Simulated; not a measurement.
# Several settings converged on RbHO (P2_1/m, 6 atoms in the cell)

```
CELL_PARAMETERS angstrom
      4.15150     0.00000     0.00000
      0.00000     4.13542     0.00000
     -1.44840     0.00000     5.74286
ATOMIC_POSITIONS crystal
  Rb 0.17334 0.25000 0.28828
  Rb 0.82666 0.75000 0.71172
  H  0.47785 0.25000 0.92235
  H  0.52215 0.75000 0.07765
  O  0.32904 0.25000 0.76989
  O  0.67096 0.75000 0.23011
```

Base method: LDA (PW92), default PAW files made with PBE (plane waves).

Base settings: basis.ecutwfc = 30.9 Ry; kpoints.mp_grid.grid = 6 6 5; hamiltonian.xc = lda; hamiltonian.pseudopotentials = {kind: paw} (the program's default PAW files); scf.occupations.method = fixed.

Core times come from one kind of shared machine, to one figure; runs under 30 s give none.

**The force threshold of a relaxation**

On RbHO (Pm, 6 atoms in the cell): one atom moved by 0.15 angstrom.

In this ladder: relax = atoms.

The mesh stays at the base's, so the ladder's end is converged at best in this setting alone.

Only quantities that move along the ladder and can be compared are tabulated.

```tsv
relax.f_tol	free energy less the last step's (meV/atom)	largest force left (eV/Å)	relaxation steps	core time / last (rough)
0.2 eV/Å	0.19	0.0495	5	0.7
0.05 eV/Å	0.19	0.0507	5	0.7
0.02 eV/Å	0.00	0.0026	6	0.9
0.005 eV/Å	0.00	0.0032	7	1
0.001 eV/Å	0.00	0.0001	8	1
```

Coarsest relax.f_tol that holds the free energy within 0.1 meV/atom of the last step, with all finer ones: 0.02 eV/Å; the step before is off by 0.19 meV/atom.

Coarsest relax.f_tol that holds the largest force left within 0.02 eV/Å of the last step, with all finer ones: 0.02 eV/Å; the step before is off by 0.051 eV/Å.

**The dielectric constant against shifted meshes**

In this ladder: kpoints.mp_grid.shift = 0.5 0.5 0.5; dielectric = true; dielectric.field_mesh = kpoints.

Only quantities that move along the ladder and can be compared are tabulated.

| kpoints.mp_grid.grid | mean ε∞ |
|---|---|
| 2 2 2 | 2.482 |
| 3 3 2 | 2.547 |
| 4 3 3 | 2.566 |
| 5 5 4 | 2.575 |
| 12 12 9 | 2.576 |

Coarsest kpoints.mp_grid.grid that holds the mean ε∞ within 0.02 of the last step, with all finer ones: 4 3 3; the step before is off by 0.029.

On the base run: the starting cell comes from a database of computed structures (which also holds hypothetical and non-ambient phases and stackings), without a prior relaxation at this level. Its lattice was rescaled by up to half a per cent.

Keys are those of the program.
